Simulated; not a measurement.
free sheet of monolayer 1T ZrS2: Zr16S32, 3 atomic planes, area 188 Å², cell height 15.9 Å with vacuum; both faces free, started from the relaxed sheet, in-plane cell fixed at 1.000 times the relaxed lattice. Level of theory: PBE (plane waves, PAW). Mean temperature 840 K, 5.4 ps sampled after 1.9 ps of Langevin dynamics; k-points: Γ only; no spin polarisation or spin-orbit coupling.

A denser in-plane k-mesh moves the forces of one frame by 0.05 eV/Å rms. Bonds are counted up to S-Zr 3.08 Å; heights count from the centre of mass. The in-plane rms motion is per axis. Ripples longer than the cell are left out and would add to the normal motion.

```json
[
 {"plane (from the bottom)": "1", "atoms": "S16", "start height (Å)": "-1.45", "mean height (Å)": "-1.46", "spread of site heights (Å)": "0.01", "rms motion, normal (Å)": "0.19", "rms motion, in plane (Å)": "0.16", "in-plane shift from the start (Å)": "0.01", "coordination": "3.0"},
 {"plane (from the bottom)": "2", "atoms": "Zr16", "start height (Å)": "0.00", "mean height (Å)": "[?]", "spread of site heights (Å)": "[?]", "rms motion, normal (Å)": "[?]", "rms motion, in plane (Å)": "[?]", "in-plane shift from the start (Å)": "[?]", "coordination": "[?]"},
 {"plane (from the bottom)": "3", "atoms": "S16", "start height (Å)": "1.45", "mean height (Å)": "[?]", "spread of site heights (Å)": "[?]", "rms motion, normal (Å)": "[?]", "rms motion, in plane (Å)": "[?]", "in-plane shift from the start (Å)": "[?]", "coordination": "[?]"}
]
```

Question: Some entries are withheld; supply them.

Answer: 
- 3, mean height (Å): 1.46
- 3, spread of site heights (Å): 0.01
- 3, rms motion, normal (Å): 0.19
- 3, rms motion, in plane (Å): 0.15
- 3, in-plane shift from the start (Å): 0.01
- 3, coordination: 3.0
- 2, mean height (Å): 0.00
- 2, spread of site heights (Å): 0.01
- 2, rms motion, normal (Å): 0.26
- 2, rms motion, in plane (Å): 0.12
- 2, in-plane shift from the start (Å): 0.01
- 2, coordination: 6.0
